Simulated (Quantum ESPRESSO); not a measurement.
Output of a Quantum ESPRESSO run (abridged):

```
     G-vector sticks info
     --------------------
     sticks:   dense  smooth     PW     G-vecs:    dense   smooth      PW
     Sum         657     333    129                10545     3731     951

     bravais-lattice index     =            7
     lattice parameter (alat)  =       5.4994  a.u.
     unit-cell volume          =      78.0881 (a.u.)^3
     number of atoms/cell      =            1
     number of atomic types    =            1
     number of electrons       =        19.00
     number of Kohn-Sham states=           14
     kinetic-energy cutoff     =      50.0000  Ry
     charge density cutoff     =     400.0000  Ry
     scf convergence threshold =      1.0E-10
     mixing beta               =       0.4000
     number of iterations used =            8  plain     mixing
     Exchange-correlation= SLA  PZ   NOGX NOGC
                           (   1   1   0   0   0   0   0)

     crystal axes: (cart. coord. in units of alat)
               a(1) = (   0.500000  -0.500000   0.469500 )
               a(2) = (   0.500000   0.500000   0.469500 )
               a(3) = (  -0.500000  -0.500000   0.469500 )

     reciprocal axes: (cart. coord. in units 2 pi/alat)
               b(1) = (  1.000000 -1.000000  0.000000 )
               b(2) = (  0.000000  1.000000  1.064963 )
               b(3) = ( -1.000000  0.000000  1.064963 )

     ./cu_lda_v1.2.uspp.F.UPF
     Pseudo is Ultrasoft + core correction, Zval = 19.0
     Using radial grid of  867 points,  6 beta functions with:
     Q(r) pseudized with  8 coefficients,  rinner =    1.150   1.150   1.150
                                                       1.150   1.150

     atomic species   valence    mass     pseudopotential
     Cu               19.00    63.54600     Cu( 1.00)

     16 Sym. Ops., with inversion, found

   Cartesian axes

     site n.     atom                  positions (alat units)
         1        Cu     tau(   1) = (   0.0000000   0.0000000   0.0000000  )

     number of k points=   244  Gaussian smearing, width (Ry)=  0.0073

     Number of k-points >= 100: set verbosity='high' to print them.

     Dense  grid:    10545 G-vectors     FFT dimensions: (  30,  30,  30)

     Smooth grid:     3731 G-vectors     FFT dimensions: (  24,  24,  24)

     Initial potential from superposition of free atoms

     starting charge      18.0000, renormalised to      19.0000

     Self-consistent Calculation

     iteration #  1     ecut=    50.00 Ry     beta= 0.40
     Davidson diagonalization with overlap
     ethr =  1.00E-02,  avg # of iterations =  5.8

     total energy              =    -401.42298033 Ry
     estimated scf accuracy    <       5.28764018 Ry

     iteration #  2     ecut=    50.00 Ry     beta= 0.40
     Davidson diagonalization with overlap
     ethr =  1.00E-02,  avg # of iterations =  3.1

     total energy              =    -403.23143443 Ry
     estimated scf accuracy    <       3.01754992 Ry

     iteration #  3     ecut=    50.00 Ry     beta= 0.40
     Davidson diagonalization with overlap
     ethr =  1.00E-02,  avg # of iterations =  2.0

     total energy              =    -403.55684683 Ry
     estimated scf accuracy    <       0.12479698 Ry

   [... 20 blocks of this kind left out ...]

     iteration # 24     ecut=    50.00 Ry     beta= 0.40
     Davidson diagonalization with overlap
     ethr =  3.10E-11,  avg # of iterations =  2.0

     total energy              =    -403.54515009 Ry
     estimated scf accuracy    <          5.8E-10 Ry

     iteration # 25     ecut=    50.00 Ry     beta= 0.40
     Davidson diagonalization with overlap
     ethr =  3.07E-12,  avg # of iterations =  1.9

     End of self-consistent calculation

     Number of k-points >= 100: set verbosity='high' to print the bands.

     the Fermi energy is    16.0929 ev

!    total energy              =    -403.54515009 Ry
     estimated scf accuracy    <          5.8E-12 Ry
     smearing contrib. (-TS)   =      -0.00020609 Ry
     internal energy E=F+TS    =    -403.54494400 Ry

     The total energy is F=E-TS. E is the sum of the following terms:
     one-electron contribution =    -265.51421396 Ry
     hartree contribution      =     144.14500308 Ry
     xc contribution           =     -38.24320699 Ry
     ewald contribution        =    -243.93252613 Ry

     convergence has been achieved in  25 iterations

     Forces acting on atoms (cartesian axes, Ry/au):

     atom    1 type  1   force =     0.00000000    0.00000000    0.00000000

     Total force =     0.000000     Total SCF correction =     0.000000

          total   stress  (Ry/bohr**3)                   (kbar)     P=     -100.92
  -0.00067014   0.00000000   0.00000000          -98.58        0.00        0.00
   0.00000000  -0.00067014  -0.00000000            0.00      -98.58       -0.00
   0.00000000  -0.00000000  -0.00071787            0.00       -0.00     -105.60

   JOB DONE.
```

Question: Reconstruct the input of this run.

Answer: Other spellings and defaults could give the same log, and not every line can be read from it. The input that was run (DFT, LDA (PZ), plane waves, GBRV 1.5 ultrasoft (LDA) pseudopotentials):

```fortran
&control
    calculation = 'scf',
    prefix = 'run',
    outdir = './tmp/',
    pseudo_dir = './',
    tprnfor = .true.,
    tstress = .true.,
/
&system
    ibrav = 7,
    A = 2.91016400,
    C = 2.73264400,
    nat = 1,
    ntyp = 1,
    ecutwfc = 50,
    ecutrho = 400,
    occupations = 'smearing',
    smearing = 'gaussian',
    degauss = 0.0073499,
/
&electrons
    conv_thr = 1.0d-10,
    mixing_beta = 0.4,
/
ATOMIC_SPECIES
Cu    63.5460  cu_lda_v1.2.uspp.F.UPF
ATOMIC_POSITIONS angstrom
Cu    0.00000000    0.00000000    0.00000000
K_POINTS automatic
14 14 14  0 0 0
```

The starting cell comes from a database of computed structures (which also holds hypothetical and non-ambient phases and stackings), without a prior relaxation at this level. Its lattice was rescaled by up to half a per cent. Spin polarisation is off. With a pressure of about -10 GPa the cell is away from its equilibrium volume at this level.
